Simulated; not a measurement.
**Stackings of ZnO-ML on WSe2**

Shifts are of the upper layer in fractions of its own cell; each row is held in its registry by symmetry or ends near it. The vacuum step is the top level less the bottom one. Sheets (WSe2 trigonal-prismatic (1H); ZnO-ML a predicted or substrate-bound sheet, here free; layers strained to one cell).

These are PBE+D3(BJ) (plane waves to 420 eV, PAW) values and carry that method's errors. Spin–orbit coupling is left out; with elements this heavy it can move edges by tenths of an eV. A dipole correction is on.

```csv
registry and contact,space group,spacing (Å),energy over the lowest (meV/Å²),vacuum step (eV),PBE gap (eV)
"antiparallel, no shift; facing Zn atop Se",P3m1,3.04,0.0,+0.52,1.41
"antiparallel, shifted by (1/3,2/3); facing O atop Se",P3m1,3.39,7.8,+0.05,1.64
"antiparallel, shifted by (2/3,1/3); facing atoms over hollows or bridges",P3m1,2.96,0.6,+0.07,1.65
"parallel, no shift; facing O atop Se",P3m1,3.38,7.7,+0.03,1.64
"parallel, shifted by (1/3,2/3); facing Zn atop Se",P3m1,3.03,0.1,+0.47,1.44
"parallel, shifted by (2/3,1/3); facing atoms over hollows or bridges",P3m1,2.98,0.7,+0.18,1.66
```
